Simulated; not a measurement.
System: BaAl4 (I4/mmm, No. 139). Method: PBE+SOC (plane waves, PAW).

Numerical settings: plane-wave cutoff 520 eV, PAW data made under PBE.

Computed at the level's own relaxed cell.

Task: What does this level give for the volume per atom, lattice constant a and c axis length?

Result: 
volume per atom: 23.65 Å³/atom
lattice constant a: 4.569 Å
c axis length: 11.327 Å

Note: the bulk modulus comes from volumes at which shape and atoms were relaxed.

The computed numbers hold no vibrational or temperature effects.

The result took roughly 70 core-minutes.
